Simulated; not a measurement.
H on the 1x1 (0001) surface of hcp Ru, one in a 3x3 cell, energies for each (57.7 Å²). Energies are against ½ H2(g), without zero-point or thermal terms; each row is named by its start.

These are PBE (plane waves to 420 eV, PAW) values and carry that method's errors.

Set-up: 37 atoms, 6.3 Å thick at the start under the adsorbate (thin: gaps and levels are the slab's own); mesh 4x4x1; 0.1 eV smearing; dipole correction on; 18 atoms held, the rest relaxed; each run with such symmetry as its start has; no spin, no spin-orbit, no U, no dispersion correction.

A negative adsorption energy means that the adsorbate is more stable on the surface than in its reference. Starts that drift may end in the same place. Heights count from the host atoms within 0.3 Å of the top one.

```csv
starting site,E_ads (eV),height (Å),nearest host atom (Å),bonded to,Δ work function (eV),lateral drift (Å)
top Ru,-0.17,1.65,Ru 1.64,Ru,0.11,0.0
hollow Ru-Ru-Ru,-0.64,1.06,Ru 1.90,3 Ru,0.02,0.0
hollow Ru-Ru-Ru over Ru at depth 2.1 Å,…,…,Ru 1.90,3 Ru,…,0.0
bridge Ru-Ru (span 2.7 Å),-0.63,1.07,Ru 1.90,3 Ru,0.02,0.8
```

Question: Fill in the missing entries.

Answer: 
- hollow Ru-Ru-Ru over Ru at depth 2.1 Å, E_ads (eV): -0.59
- hollow Ru-Ru-Ru over Ru at depth 2.1 Å, height (Å): 1.05
- hollow Ru-Ru-Ru over Ru at depth 2.1 Å, Δ work function (eV): 0.03
